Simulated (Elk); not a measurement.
## Worked example: self-consistent single point of Hf2HC (R-3m, 4 atoms in the cell) in Elk

Computed with PBEsol, all-electron FP-LAPW, Elk's shipped species files, APW+lo basis with extra local orbitals run with Elk.

Input as run:

```
tasks
  0

xctype
  22

rgkmax
  7.5

gmaxvr
  16.0

nxlo
  2

lorbcnd
  .true.

rmtscf
  0.88

lmaxi
  2

stype
  0

swidth
  0.00999582

maxscl
  100

avec
    3.1741918350    1.8326205104    9.9883477427
   -3.1741918350    1.8326205104    9.9883477427
    0.0000000000   -3.6652410208    9.9883477427

atoms
  3
  'Hf.in'
  2
  0.7554470000  0.7554470000  0.7554470000    0.0 0.0 0.0
  0.2445530000  0.2445530000  0.2445530000    0.0 0.0 0.0
  'H.in'
  1
  0.0000000000  0.0000000000  0.0000000000    0.0 0.0 0.0
  'C.in'
  1
  0.5000000000  0.5000000000  0.5000000000    0.0 0.0 0.0

ngridk
  11 11 11
```

Log, with long lists cut:

```
│ Elk code version 10.2.4 │

All units are atomic (Hartree, Bohr, etc.)

│ Ground-state run starting from atomic densities │

Lattice vectors :
   3.174191835       1.832620510       9.988347743
  -3.174191835       1.832620510       9.988347743
   0.000000000      -3.665241021       9.988347743

Unit cell volume      :    348.6186503
Brillouin zone volume :   0.7115230731

Muffin-tin inner radius fraction :   0.1000000000E-01

Nuclei treated as point charges

Species :    1 (Hf)
 parameters loaded from : Hf.in
 name : hafnium
 nuclear charge    :   -72.00000000
 electronic charge :    72.00000000
 atomic mass :    325367.3656
 muffin-tin radius :    2.464000000
 number of radial points in muffin-tin :    697
 atomic positions (lattice), magnetic fields (Cartesian) :
   1 :  -0.24455300 -0.24455300 -0.24455300    0.00000000  0.00000000  0.00000000
   2 :   0.24455300  0.24455300  0.24455300    0.00000000  0.00000000  0.00000000

Species :    2 (H)
 parameters loaded from : H.in
 name : hydrogen
 nuclear charge    :   -1.000000000
 electronic charge :    1.000000000
 atomic mass :    1837.362219
 muffin-tin radius :    1.232000000
 number of radial points in muffin-tin :    197
 atomic positions (lattice), magnetic fields (Cartesian) :
   1 :   0.00000000  0.00000000  0.00000000    0.00000000  0.00000000  0.00000000

Species :    3 (C)
 parameters loaded from : C.in
 name : carbon
 nuclear charge    :   -6.000000000
 electronic charge :    6.000000000
 atomic mass :    21894.16672
 muffin-tin radius :    1.584000000
 number of radial points in muffin-tin :    297
 atomic positions (lattice), magnetic fields (Cartesian) :
   1 :   0.50000000  0.50000000  0.50000000    0.00000000  0.00000000  0.00000000

Total number of atoms per unit cell :    4

Spin treatment :
 spin-unpolarised

Number of Bravais lattice symmetries :   12
Number of crystal symmetries         :   12
Crystal has inversion symmetry
   [... lines left out ...]
Maximum |G| for potential and density :    16.00000000
 potential will be trimmed for |G| > 2 gkmax
Constant for pseudocharge density :   10
Radial integration step length :    4

G-vector grid sizes :     56    56    56
Number of G-vectors :    24045

Maximum angular momentum used for
 APW functions                      :    8
 outer part of muffin-tin           :    6
 inner part of muffin-tin           :    2

Total nuclear charge    :   -151.0000000
Total core charge       :    94.00000000
Total valence charge    :    57.00000000
Total excess charge     :    0.000000000
Total electronic charge :    151.0000000

Effective Wigner radius, rₛ :   0.8199015112

Number of empty states         :   16
Total number of valence states :   45
Total number of core states    :   94

Conduction state local-orbitals added automatically
Total number of local-orbitals :  323

Exchange-correlation functional :     22     0     0
 PBEsol, Phys. Rev. Lett. 100, 136406 (2008)
 gradient requirement :    1
 generalised gradient approximation (GGA)

Smearing type :    0
 Gaussian
Smearing width :   0.9995820000E-02
Effective electronic temperature (K) :    3156.430308

Mixing type :    3
 Broyden mixing, J. Phys. A: Math. Gen. 17, L317 (1984)

Kohn-Sham potential initialised from atomic data
│ Self-consistent loop started │
│ Loop number : 1 │
 total energy                :     -30212.9854774
│ Loop number : 2 │
 total energy                :     -30213.8363929
RMS change in Kohn-Sham potential (target) :    104.0425446     (  0.1000000000E-05)
Absolute change in total energy (target)   :   0.8509154725     (  0.1000000000E-03)
│ Loop number : 3 │
 total energy                :     -30199.3687083
RMS change in Kohn-Sham potential (target) :    36.98826969     (  0.1000000000E-05)
Absolute change in total energy (target)   :    14.25495580     (  0.1000000000E-03)
│ Loop number : 4 │
 total energy                :     -30212.2264683
RMS change in Kohn-Sham potential (target) :    18.97798878     (  0.1000000000E-05)
Absolute change in total energy (target)   :    9.294021063     (  0.1000000000E-03)
│ Loop number : 5 │
 total energy                :     -30220.6677455
RMS change in Kohn-Sham potential (target) :    10.01941054     (  0.1000000000E-05)
Absolute change in total energy (target)   :    10.76478248     (  0.1000000000E-03)
   [... lines left out ...]
Absolute change in total energy (target)   :   0.2361977931E-03 (  0.1000000000E-03)
│ Loop number : 19 │
 total energy                :     -30225.3233792
RMS change in Kohn-Sham potential (target) :   0.2833130907E-04 (  0.1000000000E-05)
Absolute change in total energy (target)   :   0.1433018879E-03 (  0.1000000000E-03)
│ Loop number : 20 │
 total energy                :     -30225.3233866
RMS change in Kohn-Sham potential (target) :   0.1149139454E-04 (  0.1000000000E-05)
Absolute change in total energy (target)   :   0.4317968705E-04 (  0.1000000000E-03)
│ Loop number : 21 │
 total energy                :     -30225.3233895
RMS change in Kohn-Sham potential (target) :   0.1126675560E-05 (  0.1000000000E-05)
Absolute change in total energy (target)   :   0.1366352444E-04 (  0.1000000000E-03)
│ Loop number : 22 │
 total energy                :     -30225.3233891
RMS change in Kohn-Sham potential (target) :   0.5568090678E-06 (  0.1000000000E-05)
Absolute change in total energy (target)   :   0.3028926585E-05 (  0.1000000000E-03)
Convergence targets achieved

│ Loop number : 23 │

Energies :
 Fermi                       :     0.399693988581
 sum of eigenvalues          :     -18467.3976934
 electron kinetic            :      33802.4443672
 core electron kinetic       :      32716.9350664
 Coulomb                     :     -63411.4094489
 Coulomb potential           :     -51458.4100890
 nuclear-nuclear             :     -2296.19437383
 electron-nuclear            :     -70772.0200612
 Hartree                     :      9656.80498608
 Madelung                    :     -37682.2044044
 xc potential                :     -811.431971580
 exchange                    :     -606.412960613
 correlation                 :     -9.94534699851
 total energy                :     -30225.3233894

Density of states at Fermi energy :    55.71258134
 (states/Hartree/unit cell)

Estimated indirect band gap :   0.1668849692E-03
 from k-point    112 to k-point     54
Estimated direct band gap   :   0.1125571461E-01
 at k-point     69

Charges :
 core                        :    94.00000000
 valence                     :    57.00000000
 interstitial                :    6.518043360
 muffin-tins (core leakage)
  species :    1 (Hf)
   atom    1                 :    69.63865761     (  0.4436040022E-05)
   atom    2                 :    69.63865761     (  0.4436040022E-05)
  species :    2 (H)
   atom    1                 :   0.5880569415     (   0.000000000    )
  species :    3 (C)
   atom    1                 :    4.616584486     (  0.2472607695E-04)
 total in muffin-tins        :    144.4819566
 total calculated charge     :    150.9920286
 total charge                :    151.0000000
 error                       :   0.7971432581E-02

│ Self-consistent loop stopped │
```

The run converged in 23 iterations. The count includes the last loop, which Elk runs after its targets are met.

The starting cell comes from a database of computed structures (which also holds hypothetical and non-ambient phases and stackings), without a prior relaxation at this level. Its lattice was rescaled by a random factor within 2.5 % of one. Spin-orbit coupling is off. Values depend on the basis (sphere radii, cutoffs, local orbitals), which need not be converged. The log's line on a gap gives a spacing of levels on this mesh, which the program prints for metals too.

Cost on one core of a shared machine: roughly 6 min.
